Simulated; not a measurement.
Take PbTe in the rock salt structure (space group Fm-3m, No. 225; a = 6.5695 Å) as the base. Axes: x, y, z lie along the cube axes.

Structures relaxed with PBE (PAW, no spin-orbit coupling).

Base:

Simulated powder pattern, Cu Kα1, λ = 1.54056 Å (kinematic, ideal powder, no thermal factors, no anomalous dispersion; the 10 strongest lines at most, above 2 %, up to 2θ = 90°):

| 2θ (°) | I/Imax (%) | hkl |
|---|---|---|
| 23.43 | 11 | (111) |
| 27.12 | 100 | (200) |
| 38.74 | 79 | (220) |
| 45.77 | 6.5 | (311) |
| 47.93 | 29 | (222) |
| 55.94 | 14 | (400) |
| 63.25 | 38 | (420) |
| 70.12 | 28 | (422) |
| 83.10 | 9.1 | (440) |
| 89.42 | 20 | (600) |

After one change:

Simulated powder pattern, Cu Kα1, λ = 1.54056 Å (kinematic, ideal powder, no thermal factors, no anomalous dispersion; the 10 strongest lines at most, above 2 %, up to 2θ = 90°):

| 2θ (°) | I/Imax (%) |
|---|---|
| 27.12 | 50 |
| 27.14 | 100 |
| 37.95 | 21 |
| 38.75 | 79 |
| 39.56 | 19 |
| 47.27 | 22 |
| 48.63 | 21 |
| 63.26 | 19 |
| 63.28 | 19 |
| 69.08 | 15 |

Problem. Name the change that was made.
A. tensor shear ε_xy = +2.00 %
B. tensor shear ε_xy = +1.43 %
C. tensor shear ε_xy = +0.57 %
D. tensor shear ε_xy = +1.71 %

Solution. A, tensor shear ε_xy = +2.00 %. Its volume per atom is 35.43 Å³ against 35.44 Å³, and its space group is Immm (No. 71).

The cells carry an imposed strain or load. Stability against distortions was not tested.
